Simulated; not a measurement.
# Mg2Ge, response to strain

Start from Mg2Ge in the anti-fluorite structure (space group Fm-3m, No. 225; a = 6.421 Å). Axes: x, y, z lie along the cube axes.

Strains are applied to the cell and any free atomic positions relax; under biaxial strain the out-of-plane vector relaxes too.

All numbers come from Kohn–Sham DFT with the PBE functional, run with PAW and 420 eV plane waves, without spin-orbit coupling.

```tsv
biaxial strain, plane normal [001], relaxed out of plane (%)	out-of-plane strain (%)
-2	0.82
-1.5	0.61
-1	?
-0.5	0.20
0	0.00
```

Q: Fit ε⊥ = −νε + γε² (strains in %) to the rows shown and predict the withheld row.

A: Least squares on the printed values gives ν = 0.40 (the biaxial Poisson response) and γ = 0.007 (largest residual 0.00 %); this predicts 0.40 %, and the run gives 0.40 %, in agreement.

Stability against distortions was not tested.
